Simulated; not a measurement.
Base system: BaTiO3 (space group R3m, No. 160; a = 5.680 Å, c = 6.995 Å (hexagonal axes)).

Computed with r2SCAN/PAW, scalar-relativistic without spin-orbit coupling, earlier PAW set.

Before the change:

The gap between the host's bands is 2.87 eV.

It is then changed as follows: 0.651 electrons added to each cell, a density of 1.0×10^22 cm⁻³, with a uniform compensating background at fixed cell and a 300 K Fermi–Dirac width. The atoms are relaxed again, and they lose their polar displacements: the doped crystal is centrosymmetric (R-3m), so the changes below include this structural change.

Q: What happens to the Fermi level from band edge?

A: The Fermi level relative to the doped band's edge (positive inside the band; to 0.05 eV) is +0.60 eV.

Q: How does this affect the gap between the host's bands?

A: The gap between the host's bands increases by 0.11 eV (2.87 eV → 2.98 eV).

Charged cell with a jellium background: band edges are those of the host's band count, energies are not comparable with the neutral cell, and many-body gap narrowing is missing. No phonon test of stability was made. The final runs are not spin-polarised. This is not the structure that BaTiO3 has at room temperature and ambient pressure.
